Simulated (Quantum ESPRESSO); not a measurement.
# One base run on YCoO3 (Pnma, 20 atoms in the cell) and variants with one or two settings moved

```yaml
crystal:
  lattice:
    - [5.41001, 0.00000, 0.00000]
    - [0.00000, 7.33890, 0.00000]
    - [0.00000, 0.00000, 5.12675]
  atoms:
    - { symbol: Y, position: [0.93060, 0.25000, 0.01831] }
    - { symbol: Y, position: [0.06940, 0.75000, 0.98169] }
    - { symbol: Y, position: [0.56940, 0.75000, 0.51831] }
    - { symbol: Y, position: [0.43060, 0.25000, 0.48169] }
    - { symbol: Co, position: [0.00000, 0.50000, 0.50000] }
    - { symbol: Co, position: [0.50000, 0.50000, 0.00000] }
    - { symbol: Co, position: [0.50000, 0.00000, 0.00000] }
    - { symbol: Co, position: [0.00000, 0.00000, 0.50000] }
    - { symbol: O, position: [0.79952, 0.54941, 0.80593] }
    - { symbol: O, position: [0.20048, 0.45059, 0.19407] }
    - { symbol: O, position: [0.70048, 0.45059, 0.30593] }
    - { symbol: O, position: [0.29952, 0.54941, 0.69407] }
    - { symbol: O, position: [0.29952, 0.95059, 0.69407] }
    - { symbol: O, position: [0.70048, 0.04941, 0.30593] }
    - { symbol: O, position: [0.20048, 0.04941, 0.19407] }
    - { symbol: O, position: [0.79952, 0.95059, 0.80593] }
    - { symbol: O, position: [0.02784, 0.25000, 0.59755] }
    - { symbol: O, position: [0.97216, 0.75000, 0.40245] }
    - { symbol: O, position: [0.47216, 0.75000, 0.09755] }
    - { symbol: O, position: [0.52784, 0.25000, 0.90245] }
```

Base run A: PBEsol, GBRV 1.5 ultrasoft (PBESOL) pseudopotentials in Quantum ESPRESSO 7.5, self-consistent single point.

Its settings: ecutwfc = 50 Ry; ecutrho = 400 Ry; occupations = smearing; smearing = mp; degauss = 0.0073499 Ry; potentials = {Y: y_pbesol_v1.4.uspp.F.UPF, Co: co_pbesol_v1.2.uspp.F.UPF, O: o_pbesol_v1.2.uspp.F.UPF}; K_POINTS = automatic 4 3 4 0 0 0; conv_thr = 1e-11 Ry; mixing_beta = 0.7.

The starting cell comes from a database of computed structures (which also holds hypothetical and non-ambient phases and stackings), without a prior relaxation at this level. Its lattice was rescaled by a random factor within 2.5 % of one.

ΔF is the free energy per atom less that of run A. A dash stands where there is no value to compare (another energy zero or no entropy term, no result, no spin, no clean gap, or a mesh too coarse for one). Total energies depend on the potentials, the functional and any Hubbard or dispersion term, so they are compared only between runs that share all of them.

Runs:
- B: nbnd: default → 100
- C: K_POINTS: automatic 4 3 4 0 0 0 → automatic 2 2 2 0 0 0
- D: degauss: 0.0073499 Ry → 0.0018375 Ry
- E: ecutwfc: 50 Ry → 20 Ry; ecutrho: 400 Ry → 160 Ry
- F: pseudopotentials: {Y: y_pbesol_v1.4.uspp.F.UPF, Co: co_pbesol_v1.2.uspp.F.UPF, O: o_pbesol_v1.2.uspp.F.UPF} → {Y: y_pbe_v1.4.uspp.F.UPF, Co: co_pbe_v1.2.uspp.F.UPF, O: o_pbe_v1.2.uspp.F.UPF}; input_dft: default → blyp [BLYP]
- G: nosym: default → true
- H: startingwfc: default → random
- I: mixing_beta: 0.7 → 0.5

```tsv
run	ΔF (meV/atom)	pressure (GPa)	largest force (eV/Å)	gap on the mesh (eV)	k-points
A	0.00	-2.82	0.108	0.338	18
B	0.00	-2.82	0.108	0.338	18
C	-8.7	-2.87	0.136	0.334	8
D	-0.01	-2.81	0.108	0.338	18
E	6708.9	-451.66	0.804	0.163	18
F	–	13.80	0.224	0.469	18
G	0.00	-2.82	0.108	0.338	26
H	0.00	-2.82	0.108	0.338	18
I	0.00	-2.82	0.108	0.338	18
```

Run F against A: The pressure goes from -2.82 to 13.80 GPa, the largest force goes from 0.108 to 0.224 eV/Å and the gap on the mesh goes from 0.338 to 0.469 eV.

Run C against A: The free energy falls by 8.7 meV/atom, the pressure hardly changes (-2.82 to -2.87 GPa), the largest force goes from 0.108 to 0.136 eV/Å and the gap on the mesh hardly changes (0.338 to 0.334 eV).
